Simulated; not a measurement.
## A computed series for Al3Ni2: magnetic orders

Consider Al$_{3}$Ni$_{2}$ (space group P-3m1, No. 164; a = 4.003 Å, c = 4.859 Å; non-magnetic; a cell from a computed database, its experimental status unchecked).

Each order is relaxed in cell and atoms; arrows give the starting signs on the magnetic atoms.

The values are results of PBEsol (plane waves to 420 eV, PAW, no spin-orbit coupling), not measurements.

Notes on the quantities. space group: of the atoms, moments ignored.

| variant | lattice parameter a | space group |
|---|---|---|
| base | 4.003 Å | P-3m1 (No. 164) |
| ↑↓↑↓ start, q = (0, 0, 1/2), 10 atoms | 4.004 Å | P-3m1 (No. 164) |
| non-magnetic | 4.003 Å | P-3m1 (No. 164) |
| ↑↓↑↓ start, q = (0, 1/2, 0), 10 atoms | – | P-3m1 (No. 164) |
| ↑↓ start, q = (0, 0, 0), 5 atoms | 4.003 Å | P-3m1 (No. 164) |

Stability against distortions was not tested. Seeded moments were not kept for ↑↓↑↓ start, q = (0, 0, 1/2), 10 atoms, the base, ↑↓↑↓ start, q = (0, 1/2, 0), 10 atoms and ↑↓ start, q = (0, 0, 0), 5 atoms. The final runs are not spin-polarised, so all five rows describe the same non-magnetic structure, and the small differences between them are numerical.

The program is an electronic-structure code.
